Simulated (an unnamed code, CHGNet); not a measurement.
For AlB2-type AlB₂, the machine-learned potential CHGNet-r²SCAN (trained on r²SCAN data) gives:

```
Item                             Result
------------------------------  -------
equilibrium lattice constant a  3.001 Å
lattice parameter c             3.331 Å
```

Question: What does r²SCAN0 in the unnamed code (PAW) give for the same quantities?

Answer: 
- lattice constant a: 2.984 Å (shrinks by 0.6 %)
- lattice parameter c: 3.265 Å (shrinks by 2.0 %)

For comparison: lattice constant a 3.006 Å (measured, 300 K, not corrected to a static lattice, Al-deficient sample, Al0.89B2; as tabulated in Loa et al. (2002), arXiv:cond-mat/0206051); lattice parameter c 3.255 Å (measured, 300 K, not corrected to a static lattice, Al-deficient sample, Al0.89B2; as tabulated in Loa et al. (2002), arXiv:cond-mat/0206051).

Changes are worked out from the printed values.

Unless a cell is named, each level is at its own relaxed cell (CHGNet-r²SCAN 8.66, r²SCAN0 8.39 Å³/atom).

The unnamed code's density-functional and Hartree–Fock values are scalar-relativistic unless marked +SOC, with PAW data made under PBE.

The unnamed code is a program for electronic structure.
